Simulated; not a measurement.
The reference is HfC in the rock salt structure (space group Fm-3m, No. 225; relaxed with 0.1 eV smearing).

```xyz
2
Lattice="0.0000 2.3257 2.3257 2.3257 0.0000 2.3257 2.3257 2.3257 0.0000" Properties=species:S:1:pos:R:3 pbc="T T T"
Hf     0.0000     0.0000     0.0000
C      2.3257     2.3257     2.3257
```

Cartesian axes are those of the cell as printed.

Computed with Kohn–Sham DFT with the PBE functional, run with PAW and 420 eV plane waves, spin-orbit coupling left out.

Before the change:

* **Volume per atom**: 12.58 Å³

One thing is altered: tensile biaxial strain of 2.50 % in the plane normal to [001], as in epitaxy on a mismatched substrate; the out-of-plane cell vector and the atoms relax.

Question: What happens to the energy relative to the base?

Answer: The energy rises by 25 meV/atom.

Question: Predict the new volume per atom.

Answer: The volume per atom rises by 0.51 Å³ to 13.09 Å³.

Stability against distortions was not tested. All final runs are without spin polarisation.
